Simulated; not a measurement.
Effect of P = −1 GPa on B

Start from a hypothetical dense cell of B, without the icosahedra of boron's stable forms at ambient pressure (space group Cmce, No. 64; a = 2.9254 Å, b = 5.3063 Å, c = 3.2489 Å).

Modification: a negative pressure of −1 GPa.

Calculations: PBEsol, spin-orbit coupling left out. k-mesh 13×13×10 (Γ-centred); smearing 0.05 eV (Fermi–Dirac).

```json
[
 {"quantity": "volume per atom", "base": "6.30 Å³", "changed": "6.33 Å³", "shift": "+0.02 Å³"},
 {"quantity": "density", "base": "2.85 g/cm³", "changed": "2.84 g/cm³", "shift": "-0.01 g/cm³"},
 {"quantity": "shortest interatomic distance", "base": "1.758 Å", "changed": "1.760 Å", "shift": "+0.002 Å"},
 {"quantity": "enthalpy H = E + PV relative to the base's energy", "base": "–", "changed": "-0.04 eV/atom", "shift": "–"},
 {"quantity": "band gap", "base": "zero", "changed": "zero", "shift": "–"}
]
```

Final structure:

```yaml
crystal:
  lattice:
    - [1.46448, -2.65637, 0.00000]
    - [1.46448, 2.65637, 0.00000]
    - [0.00000, 0.00000, 3.25313]
  atoms:
    - { symbol: B, position: [0.34384, 0.65616, 0.59003] }
    - { symbol: B, position: [0.65616, 0.34384, 0.40997] }
    - { symbol: B, position: [0.84384, 0.15616, 0.90997] }
    - { symbol: B, position: [0.15616, 0.84384, 0.09003] }
```

Each relaxation kept the symmetry of its starting cell; stability was not tested.
